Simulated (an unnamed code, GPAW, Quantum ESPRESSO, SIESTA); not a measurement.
**LiPd7 (Fm-3m, 8 atoms in the cell) computed with different codes at matched settings**

Self-consistent single point.

```
LiPd7
1.0
    0.00000     3.88572     3.88572
    3.88572     0.00000     3.88572
    3.88572     3.88572     0.00000
Li Pd
1 7
Direct
  0.00000   0.00000   0.00000
  0.50000   0.50000   0.50000
  0.00000   0.00000   0.50000
  0.50000   0.50000   0.00000
  0.50000   0.00000   0.00000
  0.00000   0.50000   0.50000
  0.00000   0.50000   0.00000
  0.50000   0.00000   0.50000
```
Moments meant for the start (each program seeds them in its own way; μB, in the order of the atoms Li Pd Pd Pd Pd Pd Pd Pd): 0.0 1.0 1.0 1.0 1.0 1.0 1.0 1.0.

Shared settings, as the unnamed code writes them: kpoints.mp_grid.grid = 5 5 5; scf.occupations.method = fermi_dirac; scf.occupations.width = 0.136 eV. Potentials and cutoffs stand in the table.

```csv
code,model,pressure (GPa),cutoff
unnamed code,"LDA (PW92), PAW files made with PBE",-9.79,420 eV
SIESTA,"LDA PW92, numerical atomic orbitals DZP, PseudoDojo LDA standard norm-conserving potentials (rewritten from UPF to PSML)",-8.51,grid 300 Ry
GPAW,"LDA (Perdew-Wang 92), GPAW PAW datasets LDA (gpaw-data 1.0.1)",-9.49,550 eV
Quantum ESPRESSO,"LDA (PZ), GBRV 1.5 ultrasoft (LDA) pseudopotentials",-9.07,40 Ry
```

On the unnamed code's run: the starting moments vanished: the run ended non-magnetic. The program warned that a starting moment was not kept.

The spread over the programs that give each value: pressure within 1.28 GPa.

SIESTA uses small atom-centred bases, whose incompleteness enters pressures, forces and empty levels differently from a plane-wave cutoff. The unnamed code's pressure is given at a fixed set of plane waves, as the other plane-wave codes print theirs. The same LDA comes in different parametrisations, which differ slightly.

The starting cell comes from a database of computed structures (which also holds hypothetical and non-ambient phases and stackings), without a prior relaxation at this level.

Left out of this page: Elk (not drawn, or without a comparable value).

Keys are those of the unnamed code.
